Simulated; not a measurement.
## CsPbCl3, response to strain

Base system: CsPbCl$_{3}$ in the cubic perovskite structure (space group Pm-3m, No. 221).

```
CsPbCl3
1.0
    5.52086     0.00000     0.00000
    0.00000     5.52086     0.00000
    0.00000     0.00000     5.52086
Cs Pb Cl
1 1 3
Direct
  0.00000   0.00000   0.00000
  0.50000   0.50000   0.50000
  0.50000   0.00000   0.50000
  0.00000   0.50000   0.50000
  0.50000   0.50000   0.00000
```

Strains are applied to the cell and any free atomic positions relax.

Method: Kohn–Sham DFT with the LDA functional, run with PAW and 420 eV plane waves, no spin-orbit coupling.

Notes on the quantities. electron mass: degenerate bands, along [100]; energy relative to the base: free energy F.

```
variant                     pressure                electron mass  energy relative to the base
------------------------  ----------  ---------------------------  ---------------------------
base                        0.0 kbar  0.093, 0.75, 0.75 mₑ (at R)                   0 meV/atom
isotropic strain +0.60 %   -5.1 kbar  0.096, 0.77, 0.77 mₑ (at R)                +1.0 meV/atom
isotropic strain +1.20 %   -9.7 kbar  0.100, 0.79, 0.79 mₑ (at R)                +3.8 meV/atom
isotropic strain +1.80 %  -13.9 kbar   0.10, 0.81, 0.81 mₑ (at R)                +8.5 meV/atom
isotropic strain +2.40 %  -17.8 kbar   0.11, 0.83, 0.83 mₑ (at R)                 +15 meV/atom
isotropic strain +3.00 %  -21.2 kbar   0.11, 0.85, 0.85 mₑ (at R)                 +23 meV/atom
```

With Pb present, leaving out spin-orbit coupling can change the band edges. The levels and masses belong to the bands next to the band gap. Masses are band curvatures over ±0.01 Å⁻¹ around the edge. Whether these cells are dynamically stable was not tested. Many cubic perovskites are stable only at high temperature; tilts and polar distortions were not tested. This is not the structure that CsPbCl3 has at room temperature and ambient pressure.
